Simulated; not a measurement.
# Worked sum: energy of configuration A over configuration B

Subject: the energy of configuration A over configuration B. The value is E(A) − E(B).

A: a slab of Cu (fcc, Fm-3m) cut along (111), 18 atoms, hexagonal cell of 5.13 Å (22.8 Å²), symmetry P3m1 within 0.02 Å, 8.9 Å thick under 16 Å of vacuum, in-plane vectors held at the crystal's; planes from bottom to top: Cu4 × 4 | C | O, its two faces unlike (dipole correction applied); added, foreign or displaced atoms, above the top plane: CO bound through C to 3 Cu at 2.05 Å; spin state with PBE: run without spin.

B: a slab of Cu (fcc, Fm-3m) cut along (111), 18 atoms, hexagonal cell of 5.13 Å (22.8 Å²), symmetry P3m1 within 0.02 Å, 9.3 Å thick under 16 Å of vacuum, in-plane vectors held at the crystal's; planes from bottom to top: Cu4 × 4 | C | O; added, foreign or displaced atoms, above the top plane: CO bound through C to 1 Cu at 1.85 Å; spin state with PBE: run without spin.

Setting: static, neutral cells (PAW) whose structures rest at the PBE level. The program runs with its PAW set soft_1. Other levels take these structures. The lattices are those relaxed with PBE, so at other levels the solids can be strained, which adds to the spread. A dispersion term (D3(BJ), or D4 for r2SCAN) was computed beside these levels and is taken off wherever the name lacks it. No Hubbard U is applied. Cell A has symmetry P3m1 within 0.02 Å and got no random move, so less symmetric positions, which may lie lower, weren't tried. Cell B has symmetry P3m1 within 0.02 Å and got no random move, so less symmetric positions, which may lie lower, weren't tried.

Total energies of the cells in eV, at zero smearing width. They compare only within one column; the weights balance every element.

```
cell                     atoms  weight            PBE         PBEsol
-----------------------  -----  ------  -------------  -------------
A: Cu(111) slab with CO     18      +1  -106816.63897  -106222.26467
B: Cu(111) slab with CO     18      −1  -106816.52081  -106222.03885
```

PBE: (-106816.63897) − (-106816.52081) = -0.118 eV.

PBEsol: (-106222.26467) − (-106222.03885) = -0.226 eV.

What follows from the PBE value: With equal degeneracies and no entropy terms, the ratio of A to B in equilibrium is exp(−ΔE/k_BT) with ΔE = -0.118 eV: 96 at 300 K and 3.9 at 1000 K. This is PBE's ratio, not nature's: in experiments at low coverage CO sits on top of one Cu atom on Cu(111), as in B. Semilocal functionals such as PBE are known to favour the hollow site (A) wrongly.
